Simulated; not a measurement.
Start of a relaxation of (ZnO)7/(CdO)3 wurtzite (10-10) superlattice on CdO (CdO held in this type, which need not be the stable form):

```xyz
40
Lattice="3.6699 0.0000 0.0000 0.0000 5.7966 0.0000 0.0000 0.0000 27.9180" Properties=species:S:1:pos:R:3 pbc="T T T"
Zn     0.0000     0.0000     0.0000
O      0.0000     2.1795     0.0000
Zn     1.8350     2.8983     0.8754
O      1.8350     5.0778     0.8754
Zn     1.8350     0.0000     2.6262
O      1.8350     2.1795     2.6262
Zn     0.0000     2.8983     3.5016
O      0.0000     5.0778     3.5016
Zn     0.0000     0.0000     5.2523
O      0.0000     2.1795     5.2523
Zn     1.8350     2.8983     6.1277
O      1.8350     5.0778     6.1277
Zn     1.8350     0.0000     7.8785
O      1.8350     2.1795     7.8785
Zn     0.0000     2.8983     8.7539
O      0.0000     5.0778     8.7539
Zn     0.0000     0.0000    10.5047
O      0.0000     2.1795    10.5047
Zn     1.8350     2.8983    11.3801
O      1.8350     5.0778    11.3801
Zn     1.8350     0.0000    13.1308
O      1.8350     2.1795    13.1308
Zn     0.0000     2.8983    14.0062
O      0.0000     5.0778    14.0062
Zn     0.0000     0.0000    15.7570
O      0.0000     2.1795    15.7570
Zn     1.8350     2.8983    16.6324
O      1.8350     5.0778    16.6324
Cd     1.8350     0.0000    18.5672
O      1.8350     2.1795    18.5672
Cd     0.0000     2.8983    19.6266
O      0.0000     5.0778    19.6266
Cd     0.0000     0.0000    21.7455
O      0.0000     2.1795    21.7455
Cd     1.8350     2.8983    22.8049
O      1.8350     5.0778    22.8049
Cd     1.8350     0.0000    24.9238
O      1.8350     2.1795    24.9238
Cd     0.0000     2.8983    25.9832
O      0.0000     5.0778    25.9832
```

The numbers are results of PBE (plane waves to 420 eV, PAW), not measurements. Scalar-relativistic, without spin–orbit coupling. Its k-point mesh 9×5×1, Fermi–Dirac width 0.01 eV.

Held fixed: cell quantities a, b, angles; free forces relaxed under 0.02 eV/Å.

Problem. What does it relax into, and how much energy is released?

Solution. The energy falls by 1.323 eV, and the end has space group Pmn2_1, which the start had and the run cannot lower.

```xyz
40
Lattice="3.6699 0.0000 0.0000 0.0000 5.7966 0.0000 0.0000 0.0000 27.3480" Properties=species:S:1:pos:R:3 pbc="T T T"
Zn     0.0000     0.0201     0.0956
O      0.0000     2.1040     0.2288
Zn     1.8350     2.8969     0.9120
O      1.8350     4.9993     0.7859
Zn     1.8350    -0.0345     2.6542
O      1.8350     2.0945     2.7580
Zn     0.0000     2.8635     3.4381
O      0.0000     4.9915     3.3468
Zn     0.0000    -0.0367     5.2121
O      0.0000     2.0920     5.3003
Zn     1.8350     2.8621     5.9824
O      1.8350     4.9903     5.8979
Zn     1.8350    -0.0365     7.7626
O      1.8350     2.0920     7.8465
Zn     0.0000     2.8618     8.5302
O      0.0000     4.9903     8.4463
Zn     0.0000    -0.0362    10.3104
O      0.0000     2.0920    10.3949
Zn     1.8350     2.8616    11.0807
O      1.8350     4.9903    10.9925
Zn     1.8350    -0.0347    12.8547
O      1.8350     2.0932    12.9460
Zn     0.0000     2.8638    13.6386
O      0.0000     4.9928    13.5348
Zn     0.0000    -0.0014    15.3808
O      0.0000     2.1010    15.5069
Zn     1.8350     2.9184    16.1972
O      1.8350     5.0023    16.0640
Cd     1.8350     0.0897    18.1361
O      1.8350     2.3323    18.0952
Cd     0.0000     2.9920    19.1500
O      0.0000     5.2321    19.1924
Cd     0.0000     0.0994    21.3100
O      0.0000     2.3370    21.2725
Cd     1.8350     2.9977    22.3308
O      1.8350     5.2353    22.3683
Cd     1.8350     0.0937    24.4908
O      1.8350     2.3338    24.4484
Cd     0.0000     2.9880    25.5047
O      0.0000     5.2306    25.5456
```
